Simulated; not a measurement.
The reference is SiS₂ (space group Ibam, No. 72; a = 5.803 Å, b = 9.892 Å, c = 5.546 Å; made of chains). Axes: x, y, z lie along a, b, c of the conventional cell.

Level of theory: DFT with r2SCAN, PAW potentials and a 500 eV plane-wave cutoff, no spin-orbit coupling.

Strains are applied to the cell and any free atomic positions relax; under biaxial strain the out-of-plane vector relaxes too.

One change was made to it. Results:

```csv
quantity,base,after
band gap,3.31 eV,3.32 eV
gap character,"indirect, Σ₀–Γ (22 % along) → k = (3/8, 3/8, -3/8) in the run's primitive reciprocal basis","indirect, Σ₀–Γ (22 % along) → k = (1/4, 0, 3/8) in the run's primitive reciprocal basis"
volume per atom,26.53 Å³,26.78 Å³
```

The two runs use different primitive cells, so their reciprocal bases differ: both k labels name the same point, and the conduction band minimum does not move.

Problem. Which change produced these results?
A) biaxial strain +2.39 %, plane normal [001], relaxed out of plane
B) biaxial strain +0.47 %, plane normal [001], relaxed out of plane
C) biaxial strain −0.55 %, plane normal [001], relaxed out of plane

Solution. B, biaxial strain +0.47 %, plane normal [001], relaxed out of plane. For comparison, the volume per atom in the other runs: biaxial strain −0.55 %, plane normal [001], relaxed out of plane gives 26.24 Å³; biaxial strain +2.39 %, plane normal [001], relaxed out of plane gives 27.80 Å³.

A biaxial case was relaxed in a doubled cell and then solved in the primitive one. Stability against distortions was not tested. No dispersion term is included, though the crystal is made of layers, chains or molecules, so its spacings can come out too wide.
